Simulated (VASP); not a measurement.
Au: energy against volume

Au (fcc, Fm-3m, 17.552 Å³/atom and stress up to 0.18 GPa in the relaxed cell, cube axes along x, y and z) under an equal strain ε along all three axes. r2SCAN in VASP (plane waves, PAW), 480 eV, 18×18×18 Γ-centred mesh, Methfessel-Paxton smearing 0.10 eV.

Here V stands for volume and E for E less E0.

| volume (Å³/atom) | E less E0 (meV/atom) | pressure (GPa) |
|---|---|---|
| 16.520 | 35.77 | 11.57 |
| 16.774 | 19.94 | 8.33 |
| 17.031 | 8.92 | 5.37 |
| 17.290 | 2.37 | 2.65 |
| 17.552 | 0.00 | 0.18 |
| 17.817 | 1.50 | -2.08 |
| 18.084 | 6.61 | -4.17 |
| 18.354 | 15.09 | -6.00 |
| 18.626 | 26.67 | -7.64 |
| 19.180 | ? | ? |

The 9 complete rows are fitted with the third-order Birch-Murnaghan form, a cubic in V^(-2/3), E against V. With u = V^(-2/3) - 0.148, the rows have u = 0.006168, 0.004607, 0.003068, 0.001556, 0.000064, -0.001408, -0.002854, -0.004281, -0.005684. Least squares gives E = -0.021 + 153.0·u + 883148·u² + 5305978·u³. Residuals (row less fit): 0.004, -0.007, 0.006, -0.005, 0.008, 0.000, -0.003, -0.003, 0.002; standard error 0.006 (degrees of freedom: 5). Its minimum lies at u = -0.000087, so V0 = (0.147913)^(-3/2) = 17.58. There d²E/du² = 1764000 and d³E/du³ = 3.184e7, so B0 = (4/9) × 17.58^(-7/3) × 1764000 × 0.160218 = 156 GPa (the last factor turns the table's units into GPa).

**Question.** Estimate the missing E (V = 19.180); what did the run itself give?

**Answer.** u = -0.008438, so E = -0.021 + 153.0 × (-0.008438) + 883148 × (-0.008438)² + 5305978 × (-0.008438)³ = 58.380 meV/atom. The calculation gives 57.87 meV/atom, 0.510 meV/atom below the prediction (0.9 % of the range of E in the table). The row lies outside the fitted rows, so this is an extrapolation. From the scatter of the fitted rows alone, a prediction at this place has a standard error of 0.026 meV/atom, so the miss is 19.6 times that.

In a metal these values are sensitive to mesh and smearing; energies are taken to zero smearing, stresses follow the free energy. Spin-orbit coupling is left out, which can shift these values for the heavy elements here. Other structures, which can take over under pressure, weren't tried. The same form fitted to the pressure column gives B0' = 5.9. Rows are the converged runs of the series near zero and its far end; series whose fitted rows scatter by over a few per cent of the range, as at a crossing or softening among them, aren't shown in this form.
